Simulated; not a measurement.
Functionals compared on F on the 1x1 (110) surface of zinc-blende GaAs (cut with top plane As + Ga), one in a 2x1 cell, started at the site 'bridge As-Ga (span 5.0 Å)', in the program (plane waves, PAW). The structure was relaxed with PBE; the other rows are single points on it, each with its references at the same level. Cutoff 420 eV (500 eV for r2SCAN). The points keep PBE's geometry, so the relaxation of a polaron and the settling of charge on one site are left out.

Set-up: 21 atoms, 8.6 Å thick at the start under the adsorbate (thin: gaps and levels are the slab's own); mesh 3x4x1; 0.01 eV smearing; dipole correction on; 8 atoms held, the rest relaxed; no symmetry held; spin-polarised, ending with about 0.8 μB a cell, a value that depends on the mesh; orders that need a larger cell were not tried, no spin-orbit, no U, no dispersion correction. The slab is metallic in PBE, its bands overlapping by about 0.08 eV on its mesh (r2SCAN opens a gap of 0.14 eV, so no work function is given for it). At the end it is bonded to Ga. In PBE it is, or lies within 0.03 eV of, the lowest of the starts that converged. These notes are the PBE run's. r2SCAN: The program's check for a lower electronic state was not made. Adsorption energies are against ½ F2(g). A negative adsorption energy means that the adsorbate is more stable on the surface than in its reference.

A dash marks a value that is undefined for that row or was read on another mesh.

```csv
functional,adsorption energy (eV),work function of the top face (eV),rough cost of the single point
PBE,-2.67,5.93,–
RPBE,-2.58,5.82,very roughly 14 core-minutes
r2SCAN,-2.89,–,very roughly 30 core-minutes
```

The program is a code for electronic structure.
